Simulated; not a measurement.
# BN: response to strain

Start from BN in the zinc blende structure (space group F-43m, No. 216; a = 3.581 Å). Axes: x, y, z lie along the cube axes.

Strains are applied to the cell and any free atomic positions relax.

Method: LDA, PAW, 420 eV (without spin-orbit coupling).

| uniaxial strain ε_zz (%) | band gap (eV) |
|---|---|
| 0 | 4.39 |
| 0.5 | 4.34 |
| 1 | 4.29 |
| 1.5 | ? |
| 2 | 4.19 |
| 2.5 | 4.14 |
| 3 | 4.09 |

Fit E_g = E₀ + Dε (ε in %) to the rows shown and predict the withheld row.

Least squares on the printed values gives E₀ = 4.39 eV, D = -100.0 meV per % of strain (largest residual 0.00 eV); this predicts 4.24 eV, and the run gives 4.24 eV, in agreement.

Whether these cells are dynamically stable was not tested.
